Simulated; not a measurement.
A computed series for YN: response to strain

Base system: YN in the rock salt structure (space group Fm-3m, No. 225; a = 4.820 Å). Axes: x, y, z lie along the cube axes.

Strains are applied to the cell and any free atomic positions relax.

All numbers come from LDA (PAW, spin-orbit coupling left out).

Notes on the quantities. energy relative to the base: free energy F.

```
variant                         shortest interatomic distance  energy relative to the base
------------------------------  -----------------------------  ---------------------------
base                                                  2.410 Å                   0 meV/atom
uniaxial strain ε_zz = −3.00 %                        2.338 Å                 +17 meV/atom
uniaxial strain ε_zz = −2.50 %                        2.350 Å                 +11 meV/atom
uniaxial strain ε_zz = −1.00 %                        2.386 Å                +1.7 meV/atom
uniaxial strain ε_zz = −0.50 %                        2.398 Å                +0.4 meV/atom
uniaxial strain ε_zz = +0.50 %                        2.410 Å                +0.4 meV/atom
uniaxial strain ε_zz = +1.00 %                        2.410 Å                +1.6 meV/atom
uniaxial strain ε_zz = +2.00 %                        2.410 Å                          ___
uniaxial strain ε_zz = +2.50 %                        2.410 Å                +9.3 meV/atom
uniaxial strain ε_zz = +3.00 %                        2.410 Å                          ___
```

Problem. Fill in the withheld entries from the trend.

Solution. 
- uniaxial strain ε_zz = +2.00 %, energy relative to the base: +6.1 meV/atom
- uniaxial strain ε_zz = +3.00 %, energy relative to the base: +13 meV/atom

The mesh was chosen for an insulator and is coarse for the gapless case. No phonon test of stability was made. The final runs are not spin-polarised.
